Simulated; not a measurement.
A thermal frame of CoSi (B20 type), cell Co32Si32, started from the crystal, held near 4 GPa [in the run: it stayed crystalline; mean temperature 300 K (target 300 K); density 6.70 g/cm³], from MD with PBE at 300 K. Level of theory: PBE (plane waves, PAW).

```json
{
  "plane_wave_cutoff": "420 eV",
  "k-points": "one point, (1/4, 1/4, 1/4)",
  "Fermi-Dirac width": "0.086 eV",
  "spin": "not polarised; no spin-orbit coupling"
}
```

A check of the k-sampling: on the last frame of the same run a denser mesh moved the PBE forces by 0.017 eV/Å rms, the static pressure by -0.02 GPa and the free energy by -2 meV/atom.

```yaml
crystal:
  lattice:
    - [8.83695, 0.00000, 0.00000]
    - [0.00000, 8.83695, 0.00000]
    - [0.00000, 0.00000, 8.83695]
  atoms:
    - { symbol: Si, position: [0.08571, 0.15977, 0.31693] }
    - { symbol: Si, position: [0.33523, 0.06935, 0.17145] }
    - { symbol: Si, position: [0.43655, 0.41767, 0.41258] }
    - { symbol: Si, position: [0.17842, 0.32484, 0.08403] }
    - { symbol: Co, position: [0.43129, 0.31716, 0.17468] }
    - { symbol: Co, position: [0.17528, 0.41796, 0.32784] }
    - { symbol: Co, position: [0.08063, 0.07034, 0.06890] }
    - { symbol: Co, position: [0.33018, 0.15826, 0.42034] }
    - { symbol: Si, position: [0.09020, 0.17127, 0.82288] }
    - { symbol: Si, position: [0.32680, 0.07497, 0.66846] }
    - { symbol: Si, position: [0.43233, 0.41760, 0.91541] }
    - { symbol: Si, position: [0.17451, 0.32835, 0.58057] }
    - { symbol: Co, position: [0.42294, 0.31605, 0.67008] }
    - { symbol: Co, position: [0.18349, 0.43183, 0.82770] }
    - { symbol: Co, position: [0.08112, 0.08587, 0.56067] }
    - { symbol: Co, position: [0.33359, 0.18137, 0.92789] }
    - { symbol: Si, position: [0.08024, 0.66867, 0.32946] }
    - { symbol: Si, position: [0.32989, 0.57357, 0.16901] }
    - { symbol: Si, position: [0.41785, 0.91838, 0.42349] }
    - { symbol: Si, position: [0.17479, 0.83101, 0.07280] }
    - { symbol: Co, position: [0.43314, 0.81934, 0.16684] }
    - { symbol: Co, position: [0.17742, 0.92762, 0.32103] }
    - { symbol: Co, position: [0.07663, 0.57743, 0.06993] }
    - { symbol: Co, position: [0.33669, 0.68122, 0.42392] }
    - { symbol: Si, position: [0.08520, 0.67667, 0.82575] }
    - { symbol: Si, position: [0.35061, 0.56837, 0.67492] }
    - { symbol: Si, position: [0.43124, 0.92655, 0.90788] }
    - { symbol: Si, position: [0.17340, 0.82675, 0.57788] }
    - { symbol: Co, position: [0.43368, 0.81635, 0.66951] }
    - { symbol: Co, position: [0.18175, 0.92956, 0.81492] }
    - { symbol: Co, position: [0.06485, 0.56793, 0.56950] }
    - { symbol: Co, position: [0.32619, 0.66891, 0.92581] }
    - { symbol: Si, position: [0.57609, 0.16972, 0.33034] }
    - { symbol: Si, position: [0.82637, 0.08166, 0.16505] }
    - { symbol: Si, position: [0.92215, 0.41131, 0.42999] }
    - { symbol: Si, position: [0.67439, 0.32430, 0.07187] }
    - { symbol: Co, position: [0.93841, 0.31767, 0.17047] }
    - { symbol: Co, position: [0.68626, 0.42001, 0.30971] }
    - { symbol: Co, position: [0.57709, 0.06643, 0.06757] }
    - { symbol: Co, position: [0.81746, 0.17785, 0.42893] }
    - { symbol: Si, position: [0.58744, 0.17290, 0.82174] }
    - { symbol: Si, position: [0.83432, 0.07995, 0.67039] }
    - { symbol: Si, position: [0.92784, 0.42095, 0.92280] }
    - { symbol: Si, position: [0.68369, 0.32650, 0.57626] }
    - { symbol: Co, position: [0.93521, 0.31717, 0.67190] }
    - { symbol: Co, position: [0.67901, 0.42130, 0.80215] }
    - { symbol: Co, position: [0.58117, 0.08006, 0.57794] }
    - { symbol: Co, position: [0.83627, 0.17484, 0.92315] }
    - { symbol: Si, position: [0.59295, 0.67843, 0.32211] }
    - { symbol: Si, position: [0.82789, 0.57292, 0.15840] }
    - { symbol: Si, position: [0.92353, 0.92322, 0.42118] }
    - { symbol: Si, position: [0.67486, 0.81476, 0.07691] }
    - { symbol: Co, position: [0.93445, 0.81360, 0.16998] }
    - { symbol: Co, position: [0.68795, 0.92686, 0.31594] }
    - { symbol: Co, position: [0.57044, 0.56502, 0.06328] }
    - { symbol: Co, position: [0.83275, 0.67694, 0.41484] }
    - { symbol: Si, position: [0.58671, 0.66021, 0.81605] }
    - { symbol: Si, position: [0.83105, 0.58456, 0.66267] }
    - { symbol: Si, position: [0.92445, 0.91929, 0.91713] }
    - { symbol: Si, position: [0.67362, 0.83658, 0.57508] }
    - { symbol: Co, position: [0.92321, 0.82360, 0.66533] }
    - { symbol: Co, position: [0.68184, 0.91885, 0.82516] }
    - { symbol: Co, position: [0.57826, 0.57916, 0.55989] }
    - { symbol: Co, position: [0.81940, 0.67228, 0.92150] }
```

**Question.** Give the forces on atoms 19, 25, 27, 42, 56, 64 (eV/Å), the static pressure (no kinetic part).

**Answer.** 
```tsv
atom	Fx Fy Fz
Si19	1.057 0.155 -0.419
Si25	-0.301 -0.391 -0.272
Si27	-0.436 -0.871 0.541
Si42	-0.015 -0.446 0.059
Co56	-0.733 -0.028 0.519
Co64	0.870 0.016 -0.248
```
* **static pressure (no kinetic part)**: 3.56 GPa
